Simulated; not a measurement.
The reference is Mg$_{2}$Ge in the anti-fluorite structure (space group Fm-3m, No. 225; a = 6.4212 Å). Axes: x, y, z lie along the cube axes.

Structures relaxed with PBE (PAW, no spin-orbit coupling).

Base:

Simulated powder pattern, Cu Kα1, λ = 1.54056 Å (kinematic, ideal powder, no thermal factors, no anomalous dispersion; the 8 strongest lines at most, above 2 %, up to 2θ = 90°):

```csv
2θ (°),I/Imax (%),hkl
23.98,89,(111)
39.67,100,(220)
46.89,44,(311)
57.35,17,(400)
63.05,18,(331)
71.98,32,(422)
77.12,13,(333)
85.47,9.9,(440)
```

The change: biaxial strain −2.00 %, plane normal [001], relaxed out of plane (Cartesian); in-plane vectors clamped, the third vector and the atoms free.

Problem. Where do the lines fall after the change?

Solution. 
Simulated powder pattern, Cu Kα1, λ = 1.54056 Å (kinematic, ideal powder, no thermal factors, no anomalous dispersion; the 8 strongest lines at most, above 2 %, up to 2θ = 90°):

| 2θ (°) | d (Å) | I/Imax (%) | hkl |
|---|---|---|---|
| 24.25 | 3.667 | 100 | (111) |
| 39.93 | 2.256 | 75 | (202) |
| 40.51 | 2.225 | 36 | (220) |
| 46.75 | 1.942 | 17 | (113) |
| 47.78 | 1.902 | 32 | (311) |
| 63.54 | 1.463 | 13 | (313) |
| 72.11 | 1.309 | 12 | (224) |
| 73.30 | 1.290 | 23 | (422) |

The indices refer to the base's conventional cell; one index is shown for lines that coincide. The space group is now I4/mmm (No. 139).

Stability against distortions was not tested.
